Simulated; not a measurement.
The parent structure is InAs in the zinc blende structure (space group F-43m, No. 216).

```
InAs
1.0
    0.00000     3.09317     3.09317
    3.09317     0.00000     3.09317
    3.09317     3.09317     0.00000
In As
1 1
Direct
  0.00000   0.00000   0.00000
  0.25000   0.25000   0.25000
```

Cartesian axes are those of the cell as printed.

Computed with DFT with PBE, PAW potentials and a 420 eV plane-wave cutoff, scalar-relativistic without spin-orbit coupling.

Base values:

```
Quantity           Result
---------------  --------
Volume per atom  29.59 Å³
Pressure          0.0 GPa
Band gap             zero
```

One thing is altered: biaxial strain −0.42 %, plane normal [111], relaxed out of plane (Cartesian); in-plane vectors clamped, the third vector and the atoms free.

What happens to the volume per atom?

The volume per atom decreases by 0.17 Å³, from 29.59 Å³ to 29.42 Å³.

Estimate the effect on the pressure.

The pressure (mean of the normal stresses, compression positive) goes from zero to 0.3 GPa.

How does this affect the energy relative to the base?

The energy grows by 0.3 meV/atom.

What happens to the band gap?

The band gap remains zero.

A case with no gap was solved on a k-mesh chosen for an insulator, which is coarse for it. Whether these cells are dynamically stable was not tested. The final runs are not spin-polarised. A zero or small gap of InAs can be the functional's error rather than a property of the material.
